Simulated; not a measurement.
Base system: CdF₂ in the fluorite structure (space group Fm-3m, No. 225; a = 5.384 Å).

Levels (PAW): PBEsol (420 eV, no spin-orbit coupling); r2SCAN (500 eV, scalar-relativistic without spin-orbit coupling).

The geometry is relaxed with PBEsol.

| Quantity | Result |
|---|---|
| PBEsol band gap | 2.94 eV |
| PBEsol smallest direct gap | 3.43 eV |
| PBEsol pressure | -0.01 GPa |
| PBEsol width of the top valence band | 0.49 eV |

### Question
Predict the band gap, smallest direct gap, pressure and width of the top valence band from r2SCAN.

### Answer
The band gap grows by 0.86 eV, from 2.94 eV to 3.80 eV; the smallest direct gap increases by 0.88 eV, from 3.43 eV to 4.31 eV; the pressure goes up by 0.290 GPa (-0.01 GPa → 0.29 GPa); the width of the top valence band grows by 0.02 eV to 0.51 eV.

Single points use the geometry relaxed with PBEsol. Their cutoffs differ, which shifts pressures a little. Stability against distortions was not tested.
